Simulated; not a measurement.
A structure of (La,Ce)(W,Ta)N3 alloy cell Ce3LaTa3WN12 (polar rhombohedral perovskite start) off equilibrium:

```
CELL_PARAMETERS angstrom
     -2.84545    -1.64307    -4.65716
     -2.84529     4.92747     0.00053
      5.68800     3.28299    -4.65427
ATOMIC_POSITIONS crystal
  Ce 0.44520 0.50458 0.96846
  Ce 0.95291 0.99382 0.47918
  La 0.43075 0.50222 0.46672
  Ce 0.94537 0.99732 0.96651
  Ta 0.92102 0.50121 0.71505
  Ta 0.42820 0.99968 0.20960
  W  0.92384 0.49903 0.21250
  Ta 0.42668 0.00089 0.71094
  N  0.18018 0.28796 0.14801
  N  0.69145 0.78968 0.65435
  N  0.89564 0.41553 0.44324
  N  0.37293 0.91362 0.95262
  N  0.10094 0.78914 0.23742
  N  0.59612 0.30469 0.73995
  N  0.88744 0.58353 0.95375
  N  0.37584 0.06703 0.44986
  N  0.61328 0.70519 0.22280
  N  0.09667 0.19882 0.73466
  N  0.68437 0.22315 0.14753
  N  0.17765 0.72292 0.66007
```

Calculation: PBE (plane waves to 420 eV, PAW). No spin–orbit coupling; the runs are not spin-polarised; cerium has no Hubbard term. Its k-point mesh 4×4×3, Fermi–Dirac width 0.01 eV.

What forces act on the atoms (eV/Å, in the order given), and what is the pressure?


| atom | Fx | Fy | Fz |
|---|---|---|---|
| Ce1 | 0.121 | 0.032 | -0.345 |
| Ce2 | -0.093 | -0.011 | -0.223 |
| La3 | -0.140 | -0.041 | 0.169 |
| Ce4 | 0.121 | -0.001 | -0.348 |
| Ta5 | 0.051 | 0.200 | 0.281 |
| Ta6 | -0.144 | -0.242 | 0.416 |
| W7 | -0.041 | -0.013 | -0.450 |
| Ta8 | 0.133 | 0.117 | 0.316 |
| N9 | 0.042 | 0.339 | 0.157 |
| N10 | -0.133 | 0.137 | -0.053 |
| N11 | -0.180 | -0.145 | 0.012 |
| N12 | -0.078 | -0.186 | 0.073 |
| N13 | 0.213 | -0.196 | 0.216 |
| N14 | 0.066 | 0.032 | -0.130 |
| N15 | -0.186 | 0.023 | 0.017 |
| N16 | -0.007 | 0.075 | -0.135 |
| N17 | 0.021 | 0.115 | 0.009 |
| N18 | 0.109 | -0.011 | -0.020 |
| N19 | 0.044 | -0.103 | -0.046 |
| N20 | 0.081 | -0.121 | 0.084 |

Pressure: -0.27 GPa.
